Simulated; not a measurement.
**PBE against r2SCAN: Au, biaxial strain −0.76 %, plane normal [110], relaxed out of plane**

Start from Au in the fcc (Cu type) structure (space group Fm-3m, No. 225; a = 4.1579 Å; relaxed with 0.1 eV smearing). Axes: x, y, z lie along the cube axes.

(Cell as relaxed with PBE.)

Levels (PAW, earlier PAW set): PBE (420 eV, scalar-relativistic without spin-orbit coupling); r2SCAN (500 eV, scalar-relativistic without spin-orbit coupling).

Each level relaxes its own structure.

```tsv
base	PBE	r2SCAN
volume per atom	17.97 Å³	17.54 Å³
lattice parameter a	4.158 Å	4.124 Å
band gap	zero	zero
```

One thing is altered: compressive biaxial strain of 0.76 % in the plane normal to [110], as in epitaxy on a mismatched substrate; the out-of-plane cell vector and the atoms relax.

```json
[
 {"quantity": "out-of-plane strain", "PBE": "+1.25 %", "r2SCAN": "+1.28 %"},
 {"quantity": "energy relative to the base (free energy F)", "PBE": "+0.6 meV/atom", "r2SCAN": "+0.5 meV/atom"}
]
```

PBE's out-of-plane strain lies 0.03 % below r2SCAN's. Neither level is exact; r2SCAN is the comparison here, not a measurement.

No phonon test of stability was made.
